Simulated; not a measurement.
This input is the reference run, HfN in the rock salt structure (space group Fm-3m, No. 225), computed with an electronic-structure code, r2SCAN, PAW, cutoff 500 eV, without spin-orbit coupling:

Input:
```yaml
crystal:
  lattice:
    - [0, 2.2627377707, 2.2627377707]
    - [2.2627377707, 0, 2.2627377707]
    - [2.2627377707, 2.2627377707, 0]
  atoms:
    - { symbol: N, position: [0, 0, 0] }
    - { symbol: Hf, position: [0.5, 0.5, 0.5] }
basis: { ecutwfc: 500, ecutrho_ratio: 4, xc_grid: 4, fft_grid_basis: typed }
kpoints: { mp_grid: { grid: [18, 18, 18] } }
hamiltonian:
  xc: r2scan
  dispersion: none
  pseudopotentials: { kind: paw }
scf: { occupations: { method: fermi_dirac, width: 0.05 }, convergence: { dr2_threshold: 0.0000000002 } }
output: { forces: true, stress: true }
checkpoint: { write: state.ck, write_every: 1000 }
```

**Question.** Write the input for this change: a free-standing slab of 1 layer (2 atoms, 2 a layer) is cut normal to the z axis, with 15 Å of vacuum and the in-plane cell held at bulk; the forces on the atoms of this flat layer vanish by symmetry, so they kept their bulk positions, and buckling was not tried.

**Answer.** 
Input:
```yaml
crystal:
  lattice:
    - [3.1999944434, 0, 0]
    - [0, 3.1999944434, 0]
    - [0, 0, 15]
  atoms:
    - { symbol: N, position: [0.25, -0.25, 0.5] }
    - { symbol: Hf, position: [0.75, 0.25, 0.5] }
basis: { ecutwfc: 500, ecutrho_ratio: 4, xc_grid: 4, fft_grid_basis: typed }
kpoints: { mp_grid: { grid: [15, 15, 1] } }
hamiltonian:
  xc: r2scan
  dispersion: none
  pseudopotentials: { kind: paw }
scf: { occupations: { method: fermi_dirac, width: 0.05 }, convergence: { dr2_threshold: 0.0000000002 } }
relax: { f_tol: 0.01, max_steps: 50 }
output: { forces: true, stress: true }
checkpoint: { write: state.ck, write_every: 1000 }
```
This is the input that was run; other choices of cell and start would serve too.

No phonon test of stability was made. All final runs are without spin polarisation. An odd electron count without spin: HfN.
